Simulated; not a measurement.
In a (10,4) carbon nanotube, spin-degenerate bands cross the Fermi level 2 times between Γ and the zone edge, if one neglects the small gap that curvature opens where they meet. The k-points along the bands are too coarse to resolve that gap.

Level of theory: PBE (plane waves to 420 eV, PAW). Mesh 1×1×12. No spin polarisation. Periodic along z alone, with about 11 Å of vacuum beside it. An idealised model, rolled from the flat sheet. Symmetry and one short period hold its shape; lower forms weren't sought.

### Question
With that gap neglected, what are the conductance and the two-terminal resistance of a perfect, endless piece?

### Answer
Each crossing on the half of the zone with k > 0 has a partner at −k, so it gives one mode in each direction. Counting spin there are 4 modes, each carrying e²/h = 38.74 μS. G = 4 × 38.74 = 155.0 μS and R = 1/G = 6.45 kΩ, whatever the length. Scattering by phonons, roughness and contacts can only raise R. So does the curvature gap when the Fermi level lies in it and the tube is cold.
